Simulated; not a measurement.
A structure of AlN 3C slid on a glide plane (in a parent form that need not be the stable one) off equilibrium:

```yaml
crystal:
  lattice:
    - [3.11347, 0.00000, 0.00000]
    - [-1.55674, 2.69635, 0.00000]
    - [0.00000, 0.35951, 15.25283]
  atoms:
    - { symbol: Al, position: [0.00000, 0.00000, 0.00000] }
    - { symbol: N, position: [0.99167, 0.98333, 0.12500] }
    - { symbol: Al, position: [0.32222, 0.64444, 0.16667] }
    - { symbol: N, position: [0.31389, 0.62778, 0.29167] }
    - { symbol: Al, position: [0.64445, 0.28889, 0.33333] }
    - { symbol: N, position: [0.63611, 0.27222, 0.45833] }
    - { symbol: Al, position: [0.96667, 0.93333, 0.50000] }
    - { symbol: N, position: [0.95833, 0.91667, 0.62500] }
    - { symbol: Al, position: [0.28889, 0.57778, 0.66667] }
    - { symbol: N, position: [0.28055, 0.56111, 0.79167] }
    - { symbol: Al, position: [0.61111, 0.22222, 0.83333] }
    - { symbol: N, position: [0.60278, 0.20556, 0.95833] }
```

These are PBE (plane waves to 420 eV, PAW) values and carry that method's errors. No spin–orbit coupling. Its k-point mesh 9×9×2, Fermi–Dirac width 0.01 eV.

Q: What forces act on the atoms (eV/Å, in the order given)?

A: 
```
atom     Fx      Fy      Fz
----  -----  ------  ------
Al1   0.000  -2.233   1.184
N2    0.000  -0.083   0.005
Al3   0.000   0.035  -0.029
N4    0.000  -0.012  -0.001
Al5   0.000   0.000   0.002
N6    0.000  -0.001  -0.002
Al7   0.000   0.000   0.002
N8    0.000   0.000  -0.002
Al9   0.000  -0.003   0.002
N10   0.000  -0.020   0.000
Al11  0.000   0.077   0.011
N12   0.000   2.239  -1.172
```
